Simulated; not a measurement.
Mg(Se,Te): Mg₈Se₃Te₅

A 16-atom cell of Mg(Se,Te) started in the zinc blende structure, site fractions Se 0.375, Te 0.625, short-range order -0.07 among the nearest mixed sites of the first mixed sublattice (0 is random, a negative value favours unlike neighbours), space group R3m at the end, an ordered arrangement that its symmetry holds.

The mixing enthalpy is taken against the end members in the zinc blende type (which need not be the stable form of MgSe and MgTe), relaxed in the same cell and mesh.

Method: PBE (plane waves to 420 eV, PAW). Spin–orbit coupling is left out; with elements this heavy it can move edges by tenths of an eV. Its k-point mesh 4×4×4, Fermi–Dirac width 0.01 eV.

- volume per atom = 31.47 Å³
- Mg–Te bonds (within 1.22 times the sum of covalent radii) = 2.790 Å on average, from 2.759 to 2.833 (20)
- Mg–Se bonds (within 1.22 times the sum of covalent radii) = 2.649 Å on average, from 2.614 to 2.687 (12)
- mixing enthalpy per site of the mixed sublattice = 42 meV
- departure of the mean lattice parameter from Vegard's line = under 0.15 %, inside the noise of the relaxations
- PBE gap over the mesh and listed points off it = 1.79 eV

```xyz
16
Lattice="0.0000 6.3158 6.3158 6.3126 0.0032 6.3126 6.3158 6.3158 0.0000" Properties=species:S:1:pos:R:3 pbc="T T T"
Mg     0.1504    -0.0093     0.0093
Mg     3.1673     3.0075     0.0093
Mg     3.0802     0.0777     3.0710
Mg     6.3148     3.1590     3.1568
Mg     0.0666     3.0913     3.2245
Mg     3.1673     6.3065     3.3084
Mg     3.0802     3.2448     6.2381
Mg     6.2289     6.3936     6.2381
Se     1.5654     1.5925     1.5738
Te     4.7219     4.7519     1.5639
Te     4.7313     1.5601     4.7558
Te     7.9137     4.7425     4.7558
Se     1.5654     4.7420     4.7233
Se     4.7318     7.9083     4.7233
Te     4.7436     4.7301     7.9016
Te     7.9137     7.8759     7.8892
```
